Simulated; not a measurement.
Start from ZnF$_{2}$ in the rutile structure (space group P4_2/mnm, No. 136; a = 4.8011 Å, c = 3.1749 Å). Axes: x, y, z lie along a, b, c of the conventional cell.

Structures relaxed with PBE, PAW, 420 eV (without spin-orbit coupling).

Base:

Simulated powder pattern, Cu Kα1, λ = 1.54056 Å (kinematic, ideal powder, no thermal factors, no anomalous dispersion; the 8 strongest lines at most, above 2 %, up to 2θ = 90°):

| 2θ (°) | I/Imax (%) | hkl |
|---|---|---|
| 26.23 | 100 | (110) |
| 33.82 | 60 | (101) |
| 38.80 | 14 | (111) |
| 51.33 | 68 | (211) |
| 53.97 | 19 | (220) |
| 60.97 | 12 | (310) |
| 64.78 | 14 | (112) |
| 65.23 | 24 | (301) |

After one change:

Simulated powder pattern, Cu Kα1, λ = 1.54056 Å (kinematic, ideal powder, no thermal factors, no anomalous dispersion; the 8 strongest lines at most, above 2 %, up to 2θ = 90°):

```
2θ (°)  I/Imax (%)
------  ----------
26.23          100
33.71           15
33.82           30
51.18           17
51.25           17
51.40           17
51.48           17
53.97           19
```

Task: What was done to the base?
A) tensor shear ε_xz = +2.00 %
B) tensor shear ε_xz = +0.33 %
C) tensor shear ε_xz = +1.33 %
D) tensor shear ε_xz = +1.67 %

Result: B, tensor shear ε_xz = +0.33 %. Its volume per atom is 12.20 Å³ against 12.20 Å³, and its space group is P2_1/c (No. 14).

The cells carry an imposed strain or load. No phonon test of stability was made.
